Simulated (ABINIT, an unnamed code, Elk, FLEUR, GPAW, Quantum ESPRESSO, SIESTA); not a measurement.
## Code comparison for Mg2Ge (Fm-3m, 3 atoms in the cell)

Self-consistent single point.

```yaml
crystal:
  lattice:
    - [0.00000, 3.19500, 3.19500]
    - [3.19500, 0.00000, 3.19500]
    - [3.19500, 3.19500, 0.00000]
  atoms:
    - { symbol: Mg, position: [0.25000, 0.25000, 0.25000] }
    - { symbol: Mg, position: [0.75000, 0.75000, 0.75000] }
    - { symbol: Ge, position: [0.00000, 0.00000, 0.00000] }
```

All programs got the same cell, k-point mesh and kind of occupations (in the unnamed code's words: kpoints.mp_grid.grid = 7 7 7; scf.occupations.method = fermi_dirac; scf.occupations.width = 0.0015 Ry); potentials, basis and cutoffs are each program's usual ones.

| code | model | pressure (GPa) | gap on the mesh (eV) | k-points | cutoff |
|---|---|---|---|---|---|
| unnamed code | PBE, default PAW files | 0.71 | 0.285 | 20 | 30.9 Ry |
| GPAW | PBE, GPAW PAW datasets PBE (gpaw-data 1.0.1) | 0.85 | 0.269 | 20 | 850 eV |
| Elk | PBE, all-electron FP-LAPW, Elk's shipped species files, APW+lo basis with extra local orbitals | – | 0.274 | 20 | rgkmax 7.5 |
| Quantum ESPRESSO | PBE, PseudoDojo standard norm-conserving (PBE) pseudopotentials | 0.80 | 0.278 | 20 | 85 Ry |
| ABINIT | PBE, norm-conserving pseudopotentials (PseudoDojo nc-sr-05 PBE standard) | 0.79 | 0.278 | 20 | 84 Ry |
| FLEUR | PBE, all-electron FLAPW (FLEUR), scalar-relativistic valence | – | 0.304 | 20 | Kmax 4.3 1/bohr |
| SIESTA | GGA PBE, numerical atomic orbitals DZP, PseudoDojo PBE standard norm-conserving potentials (rewritten from UPF to PSML) | 2.94 | 0.193 | 172 | grid 400 Ry |

A dash marks a value that a program does not give, or that is left out as unsure.

Gaps are read on the mesh. Another mesh or the band path gives a smaller gap, so these values are not converged in the mesh.

The spread over the programs that give each value: pressure within 2.23 GPa; gap on the mesh within 0.111 eV.

The starting cell has typed, rounded lattice constants, without a prior relaxation at this level. On the unnamed code's run: Another mesh or the band path of this cell gives a smaller gap, so this value is not converged in the mesh.

**Question.** Why do the programs differ, and what cannot be compared?

**Answer.** Differences of this kind can come from the potentials, where these differ, and from what each basis and cutoff leave unconverged. The valence holds different numbers of electrons (unnamed code 34, GPAW 24, Quantum ESPRESSO 34, ABINIT 34, FLEUR 34, SIESTA 34). The zero of total energies and Fermi levels follows the potentials and each program's conventions, so they are not compared here. SIESTA uses small atom-centred bases, whose incompleteness enters pressures, forces and empty levels differently from a plane-wave cutoff. Elk and FLEUR treat all electrons, but the usual bases taken here (sphere radii, linearisation, local orbitals, empty states) were not tested for convergence, so the values are no reference for the others. The unnamed code's pressure is given at a fixed set of plane waves, as the other plane-wave codes print theirs. The unnamed code's smearing width was typed in Ry to four decimals, so it matches the others to a few per cent. The programs reduce the same mesh by symmetry to different extents, which changes the work and not the result. In the pressure, SIESTA (by 2.15) lies more than 1 GPa from the median of the plane-wave programs.

Left out of this page: CP2K (unsound by tests on forces, stress, charge or solver warnings).

Keys are those of the unnamed code.
